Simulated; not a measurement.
# zinc-blende ZnSe: the defect Cl on the Se site

Calculation: PBE, PAW (plane waves to 420 eV). Cell: 64 sites, 2×2×2 repeats of a cell of 8 atoms; final energies on a 2×2×2 shifted mesh. Site at the start: the Se site. Finite-size correction: monopole term and site-potential alignment. Dielectric constants: PBE linear response of the host. Host gap at this level: 1.15 eV. These values are not converged in cell size to better than tenths of an eV. PBE underestimates the host's gap, which shifts levels and can delocalise carriers. Spin–orbit coupling is left out. Each state is the lowest found from its start.

Formation energies E_f are given with the Fermi level at the valence-band maximum. Chemical conditions: Se-rich (Δμ(Se) = 0.00 eV, Δμ(Cl) = -1.08 eV, bounded by ZnCl2 (I-42d); only phases computed here count, gases as isolated molecules at 0 K); Zn-rich (Δμ(Se) = -1.43 eV, Δμ(Cl) = -1.79 eV, bounded by ZnCl2 (I-42d); only phases computed here count, gases as isolated molecules at 0 K). Reference phases: Cl: Cl2 molecule in a box, Se: trigonal Se.

Charges with a result: +1, 0, −1. Others weren't obtained, and one of them could lie lower, also by skipping a charge.

```json
[
 {"charge": "+1", "moment (μB)": "not spin-polarised", "largest move off a lattice site (Å)": "0.19", "image correction with alignment (eV)": "0.08", "E_f, Se-rich (eV)": "0.22", "E_f, Zn-rich (eV)": "-0.49"},
 {"charge": "0*", "moment (μB)": "quenched", "largest move off a lattice site (Å)": "0.17", "image correction with alignment (eV)": "–", "E_f, Se-rich (eV)": "–", "E_f, Zn-rich (eV)": "–"},
 {"charge": "−1*", "moment (μB)": "not spin-polarised", "largest move off a lattice site (Å)": "0.15", "image correction with alignment (eV)": "–", "E_f, Se-rich (eV)": "–", "E_f, Zn-rich (eV)": "–"}
]
```

* At this level the carrier isn't localised at the defect: at charge 0 electrons occupy the conduction band; at charge −1 electrons occupy the conduction band. Such a state is shallow or no state of the defect, and this cell gives it no level.

Starting moments that weren't kept: charge 0 began with 1 μB and ended with 0.0.

Only one start was run for each charge, so a lower, more distorted structure isn't ruled out.
